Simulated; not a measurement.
NiAs-type CoSb: bulk modulus B0 by level of theory

No measured value is used here.

| level (code) | value (GPa) | cell (Å³/atom) |
|---|---|---|
| LDA | 163 | 15.79 |
| PBE | 133 | 16.93 |
| PBEsol | 152 | 16.21 |
| PBEsol+SOC | 152 | 16.22 |
| r²SCAN+SOC | (withheld) | 16.53 |

**Question.** Complete the blanks.

**Answer.** 
- r²SCAN+SOC, value (GPa): 144

The crystal itself was run without spin with LDA, PBE, PBEsol; a magnetic state was not tried in these runs. Each level is taken at its own relaxed cell. Cutoffs differ between the levels. The program's density-functional and Hartree–Fock values are scalar-relativistic unless marked +SOC, with PAW data made under PBE.
